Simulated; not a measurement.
```xyz
64
Lattice="11.5637 0.0012 0.0003 0.0012 11.5614 -0.0004 0.0003 -0.0004 11.5666" Properties=species:S:1:pos:R:3 pbc="T T T"
In     5.8015     0.0005     0.0302
Al     8.6962     2.8937     0.0251
Al     8.6965     0.0018     2.9197
Al    -0.0192    -0.0189     0.0019
In     2.8653     2.9153     0.0019
Al     5.7815     5.7787     0.0498
Al     8.7221     8.6749     0.0498
Al     2.8643    -0.0243     2.9383
Al     5.8080     2.9130     2.9439
Al     8.6786     5.7837     2.8908
Al     5.7818     0.0252     5.7562
Al     8.6767     2.8662     5.7596
Al     8.7249     0.0227     8.6497
Al     0.0011     5.8019     0.0235
Al     2.8444     8.6459     0.0261
Al    -0.0195     2.8883     2.9131
Al     2.8913     5.8011     2.9208
Al     5.7810     8.6508     2.9141
Al    -0.0013    -0.0023     5.7827
Al     2.8928     2.8932     5.7783
Al     5.7617     5.7605     5.7384
Al     8.6989     8.6945     5.7315
Al     2.8416    -0.0019     8.6229
Al     5.7830     2.8903     8.6264
In     8.6971     5.7576     8.6804
Al    -0.0016     8.6675     2.8940
Al     0.0258     5.7796     5.7556
Al     2.8638     8.6715     5.7587
Al    -0.0041     2.8697     8.6465
Al     2.8653     5.7823     8.6508
In     5.7531     8.6707     8.6561
Al     0.0256     8.6956     8.6732
As     7.3147     1.5295     1.5559
As    10.1316     4.3478     1.4496
As    10.1243     1.4335     4.3498
As     1.3643     1.3632     1.5286
As     4.4049     4.4022     1.5578
As     7.2400     7.2388     1.4506
As    10.1257    10.1238     1.4752
As     4.3326     1.4568     4.3254
As     7.2505     4.3415     4.3505
As    10.1322     7.2224     4.3242
As     7.2418     1.4414     7.2154
As    10.2000     4.2481     7.1260
As    10.1317     1.4592    10.1242
As     1.4345     7.2113     1.4759
As     4.2517    10.0323     1.5305
As     1.4578     4.3305     4.3249
As     4.3252     7.2308     4.3504
As     7.2244    10.1292     4.3238
As     1.4325     1.4507     7.2058
As     4.3337     4.3491     7.2156
As     7.2353     7.2172     7.0513
As    10.1332    10.1127     7.2148
As     4.3234     1.4307     9.9549
As     7.1418     4.2492    10.2059
As    10.2055     7.3117    10.1990
As     1.4159    10.1027     4.3480
As     1.4419     7.2379     7.2159
As     4.2455    10.1985     7.1233
As     1.3349     4.4185    10.0321
As     4.2506     7.1381    10.2070
As     7.4089    10.1051    10.1149
As     1.4585    10.1277    10.1244
```

The mixing enthalpy is taken against the end members in the zinc blende type, relaxed in the same cell and mesh.

Computed with PBE (plane waves to 420 eV, PAW). No spin–orbit coupling; PBE gaps are too small against experiment. Its k-point mesh 2×2×2 shifted by 0.5, 0.5, 0.5, Fermi–Dirac width 0.01 eV.

Q: Give the composition and order of this alloy cell, and its volume, bond lengths, mixing enthalpy and gap.

A: A 64-atom cell of (Al,In)As started in the zinc blende structure, site fractions Al 0.875, In 0.125, short-range order 0.00 among the nearest mixed sites of the first mixed sublattice (0 is random, a negative value favours unlike neighbours), space group P1 at the end.
- volume per atom: 24.16 Å³
- Al–As bonds (within 1.22 times the sum of covalent radii): 2.486 Å on average, from 2.453 to 2.505 (112)
- As–In bonds (within 1.22 times the sum of covalent radii): 2.638 Å on average, from 2.624 to 2.650 (16)
- mixing enthalpy per site of the mixed sublattice: 12 meV
- departure of the mean lattice parameter from Vegard's line: under 0.15 %, inside the noise of the relaxations
- PBE gap over the mesh and listed points off it: 1.40 eV
